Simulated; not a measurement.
```
CELL_PARAMETERS angstrom
      4.21475     0.00000     0.00000
      0.00000     5.95575     0.00000
      0.00000     0.00000    30.36961
ATOMIC_POSITIONS crystal
  In 0.00000 0.98718 0.00101
  As 0.50000 0.24596 0.99836
  In 0.50000 0.47011 0.07341
  As 0.00000 0.73407 0.07320
  In 0.00000 0.97228 0.14730
  As 0.50000 0.23518 0.14776
  In 0.50000 0.47310 0.22170
  As 0.00000 0.73573 0.22170
  In 0.00000 0.97228 0.29611
  As 0.50000 0.23518 0.29565
  In 0.50000 0.47011 0.37000
  As 0.00000 0.73407 0.37021
  In 0.00000 0.98718 0.44240
  As 0.50000 0.24596 0.44505
  Cd 0.50000 0.50957 0.51471
  S  0.00000 0.76387 0.51536
  Cd 0.00000 0.02292 0.58414
  S  0.50000 0.26855 0.58488
  Cd 0.50000 0.52181 0.65330
  S  0.00000 0.76947 0.65274
  Cd 0.00000 0.02059 0.72170
  S  0.50000 0.26861 0.72170
  Cd 0.50000 0.52181 0.79011
  S  0.00000 0.76947 0.79067
  Cd 0.00000 0.02292 0.85927
  S  0.50000 0.26855 0.85852
  Cd 0.50000 0.50957 0.92869
  S  0.00000 0.76387 0.92805
```

Values marked by level come from PBE (plane waves to 420 eV, PAW); HSE06 (plane waves to 420 eV, PAW); HSE06 with spin-orbit coupling (plane waves to 420 eV, PAW). Geometries and values that name no level are of the first. Values not marked SOC have no spin–orbit coupling; PBE gaps are too small against experiment. Its k-point mesh 7×5×1, Fermi–Dirac width 0.01 eV. HSE06 ran on meshes of its own (4×3×1, 5×4×5, 4×3×4); its edges and gaps are taken over the mesh and over extra points off it, mostly where PBE has its edges.

Q: This cell holds two materials in layers. Name them, and give its gap and band alignment.

A: A (110) superlattice of 7 layers of InAs and 7 of CdS (both in the zinc blende type), in-plane lattice that of InP; the cell holds In7As7Cd7S7 (CdS held in this type, which need not be the stable form). Offsets are the edge of CdS less that of InAs.
| Property | Value |
|---|---|
| strain of bulk InAs held on this lattice, in plane and along the normal | -3.66 and -3.74 %, then +2.90 % |
| strain of bulk CdS held on this lattice, in plane and along the normal | +0.59 and +0.51 %, then -0.48 % |
| PBE gap of the superlattice over the mesh and listed points off it | under 0.05 eV |
| HSE06 gap of the superlattice over the mesh and listed points off it | 0.37 eV |
| HSE06+SOC gap of the superlattice over the mesh and listed points off it | 0.33 eV |
| valence offset with the HSE06 line-up | -1.62 eV |
| conduction offset with the HSE06 line-up | +0.17 eV |
| valence offset (HSE06+SOC) | -1.68 eV |
| conduction offset (HSE06+SOC) | +0.14 eV |
| alignment (HSE06+SOC) | type I (straddling) |
